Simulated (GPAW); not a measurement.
## Predicting one run from its neighbours: the energy against the mesh, GaP (R3m, 2 atoms in the cell)

```xyz
2
Lattice="0.0000 2.7332 2.7332 2.7332 0.0000 2.7332 2.7332 2.7332 0.0000" Properties=species:S:1:pos:R:3 pbc="T T T"
Ga     0.0289     0.0289     0.0289
P      1.3666     1.3666     1.3666
```

Computed with PBE, GPAW PAW datasets PBE (gpaw-data 1.0.1) (plane waves; GPAW).

Base settings: mode = pw; ecut = 600 eV; xc = PBE; kpts = 7 7 7; mesh shift (steps) = 0 0 0; occupations.name = fermi-dirac; occupations.width = 0.02 eV; nbands = -4; convergence.density = 1e-05 e/electron; convergence.energy = 1e-05 eV/electron.

The last step of the ladder, which sets the zero, is kpts = 23 23 23.

The starting cell has typed, rounded lattice constants, without a prior relaxation at this level. Its lattice was rescaled by up to half a per cent. One atom was moved a little off its site on purpose. In the cell shown, with a pressure of about 4 GPa the cell is away from its equilibrium volume at this level.

In a gapped crystal the sum over the mesh converges exponentially with the size of the supercell that the mesh stands for: ln(ΔF) = a + b·N.

| kpts | divisions along the first axis | F less the last step's (meV/atom) | ln of it |
|---|---|---|---|
| 6 6 6 | 6 | 7.99 | 2.078 |
| 7 7 7 | 7 | 3.02 | 1.105 |
| 8 8 8 | 8 | 1.21 | 0.191 |
| 9 9 9 | 9 | ? | ? |
| 10 10 10 | 10 | 0.22 | -1.514 |

### Question
Fit the line to the 4 rows given and predict the withheld one.

### Answer
Means: x̄ = 7.7500, ȳ = 0.46500. Σ(x − x̄)(y − ȳ) = -7.824 and Σ(x − x̄)² = 8.750, so b = -0.8942 and a = ȳ − b·x̄ = 7.3950; each further division cuts the miss by a factor of 2.4. The largest residual of the fitted rows is 0.050. At x = 9 the line gives -0.653, that is 0.52 meV/atom. The run gave 0.50 meV/atom, a miss of 0.02 meV/atom (4 %). The table is a window of a longer ladder. The rows were chosen because the form fits them, the withheld one included, so this shows the method and is no test of the form.

Left out of this page: 10 runs of the series outside the window shown, repeating another row's setting, or not comparable.
